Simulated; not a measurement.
Starting structure for N on the 1x1 (100) surface of rock-salt TiC (cut with top plane C + Ti), one in a 1x1 cell, started at the site 'top C'.

Host crystal: rock-salt TiC, a metal or without a clear band gap (PBE).

```
CELL_PARAMETERS angstrom
      3.06391     0.00000     0.00000
      0.00000     3.06391     0.00000
      0.00000     0.00000    25.50000
ATOMIC_POSITIONS crystal
  C  0.00000 0.00000 0.37102
  Ti 0.50000 0.50000 0.37574
  C  0.50000 0.50000 0.45751
  Ti 0.00000 0.00000 0.45820
  C  0.00000 0.00000 0.54249
  Ti 0.50000 0.50000 0.54180
  C  0.50000 0.50000 0.62898
  Ti 0.00000 0.00000 0.62426
  N  0.50000 0.50000 0.68780
```

Computed with PBE (plane waves to 420 eV, PAW).

Slab: 9 atoms, 6.6 Å thick at the start under the adsorbate (thin: gaps and levels are the slab's own); k 10x10x1, smearing 0.1 eV, dipole-corrected; 4 atoms held, the rest relaxed; start symmetry kept, larger cells not searched; spin-polarised, no spin-orbit, no U, no dispersion correction. Held atoms (counted from 1): 1, 2, 3, 4.

**Question.** Which atoms move most when this structure relaxes, how far, and what energy is gained?

**Answer.** the energy falls by 0.97 eV; the adsorbate paired with a surface C atom. The run ends with a moment of 0.0 μB a cell. At the end it is bonded to C + 4 Ti. In PBE this state lies 0.06 eV over the lowest of the starts that converged ('bridge C-Ti (span 2.2 Å)', where the adsorbate paired with a surface C atom). Moves over a fifth of the largest (Å, atoms counted from 1):

```csv
atom,Δx,Δy,Δz
N9,0.00,0.00,-0.33
C7,0.00,0.00,-0.11
```

Path of the relaxation:

| step | E − E_final (eV) | largest force component (eV/Å) |
|---|---|---|
| 1 | 0.972 | 6.116 |
| 2 | 0.216 | 3.756 |
| 3 | 0.156 | 4.660 |
| 4 | 0.003 | 0.509 |
| 5 | 0.000 | 0.108 |
| 6 | 0.000 | 0.011 |
